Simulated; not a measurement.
Consider interstitial H in ZrC (Fm-3m), neutral cell. These are PBE, PAW (plane waves to 420 eV) values and carry that method's errors.

Cell of 64 host sites held at the relaxed PBE lattice; a 2×2×2 k-point mesh shifted by half a step; Fermi-Dirac width 0.10 eV, spin-restricted; finite-size errors left in. Static, classical nuclei. Sites that were not tried may lie lower.

Barriers: single points on a 3×3×3 k-point mesh shifted by half a step at the bands' geometries.

Relaxed starting cell (atoms counted from 1):

```xyz
65
Lattice="9.4178 0.0000 0.0000 0.0000 9.4178 0.0000 0.0000 0.0000 9.4178" Properties=species:S:1:pos:R:3 pbc="T T T"
Zr    -0.0181    -0.0202    -0.0669
Zr     0.0119     0.0099     4.7279
Zr     0.0048     4.7135     0.0014
Zr     0.0049     4.7209     4.7223
Zr     4.7155     0.0028     0.0014
Zr     4.7229     0.0029     4.7223
Zr     4.7124     4.7103     0.0041
Zr     4.7153     4.7133     4.7170
C      2.3584    -0.0027     0.0073
C      2.3684     0.0024     4.7177
C      2.3594     4.7107     0.0065
C      2.3612     4.7136     4.7159
C      7.0657     0.0025    -0.0027
C      7.0747     0.0075     4.7088
C      7.0676     4.7136     0.0045
C      7.0675     4.7171     4.7160
Zr    -0.0185     2.4317     2.3840
Zr     0.0049     2.3623     7.0683
Zr     0.0119     7.0538     2.3540
Zr     0.0051     7.0593     7.0608
Zr     4.7153     2.3623     2.3608
Zr     4.7123     2.3595     7.0711
Zr     4.7230     7.0590     2.3608
Zr     4.7154     7.0645     7.0681
C      2.3584     2.3563     2.3664
C      2.3592     2.3571     7.0708
C      2.3687     7.0636     2.3614
C      2.3612     7.0655     7.0680
C      7.0657     2.3666     2.3613
C      7.0676     2.3592     7.0680
C      7.0748     7.0727     2.3564
C      7.0676     7.0655     7.0646
Zr     2.4338    -0.0206     2.3841
Zr     2.3644     0.0028     7.0683
Zr     2.3643     4.7133     2.3608
Zr     2.3616     4.7103     7.0711
Zr     7.0559     0.0098     2.3540
Zr     7.0614     0.0031     7.0608
Zr     7.0610     4.7209     2.3608
Zr     7.0665     4.7134     7.0681
C     -0.0210    -0.0231     2.3863
C      0.0021     0.0001     7.0625
C      0.0024     4.7190     2.3632
C      0.0055     4.7121     7.0691
C      4.7211     0.0003     2.3632
C      4.7141     0.0035     7.0691
C      4.7144     4.7123     2.3604
C      4.7134     4.7114     7.0701
Zr     2.3546     2.3525     0.0113
Zr     2.3637     2.3616     4.7169
Zr     2.3640     7.0644     0.0018
Zr     2.3670     7.0615     4.7200
Zr     7.0665     2.3619     0.0018
Zr     7.0636     2.3650     4.7200
Zr     7.0637     7.0617    -0.0014
Zr     7.0713     7.0693     4.7122
C     -0.0007     2.3565     0.0073
C      0.0045     2.3664     4.7177
C      0.0045     7.0637    -0.0027
C      0.0095     7.0726     4.7088
C      4.7127     2.3573     0.0065
C      4.7156     2.3592     4.7159
C      4.7157     7.0656     0.0045
C      4.7191     7.0655     4.7161
H      0.6432     0.6410     1.7252
```

End state 1 differs by these moves (Å; atoms that move under 0.08 Å are left out):

```csv
atom,element,Δx,Δy,Δz
65,H,-1.28,0.00,0.00
```

Question: What is the computed forward and backward barriers to end state 1 (PBE, PAW)?

Answer: forward 0.26 eV, backward 0.26 eV; at the saddle point atom 65 has neighbours C at 1.12; 2 Zr at 1.91 Å. The saddle point's order was not checked, and it lies on a symmetry element of the cell, where a band can be held.
